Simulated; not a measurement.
## VBiO$_{4}$ (space group I4_1/a, No. 88)

VBiO4 has the tetragonal space group I4₁/a, origin choice 1 (No. 88), Pearson symbol tI24. Cell: a = b = 5.1214 Å, c = 11.6213 Å, α = β = γ = 90.00°. Bi on 4a is coordinated by 8 O at 2.430–2.474 Å. V on 4b sees 4 O at 1.723 Å (tetrahedral). O on 16f has 1 V at 1.723 Å and 2 Bi at 2.430–2.474 Å (trigonal planar). (Neighbours: up to the widest gap in distance over summed covalent radii, below 1.35, at either atom; cation-cation and far metal-metal contacts left out.)
(The calculation used a cell of 12 atoms; values per cell refer to that cell.)

Computed with r2SCAN, no SOC. Settings: 7×7×7 k-points, 0.05 eV Fermi–Dirac smearing.

The volume per atom is 12.70 Å³. The density comes out as 7.06 g/cm³ and the band gap is 2.46 eV, indirect, Γ–X (71 % along) → a point on the S_0–Γ line, nearer to S_0. The total energy comes out as -2934.125 eV/atom (σ→0; compares only within this code and set-up).

Spin-orbit coupling, missing from the scalar runs, can matter with Bi. Whether these cells are dynamically stable was not tested. Seeded moments were not kept for the base. The final runs are not spin-polarised.
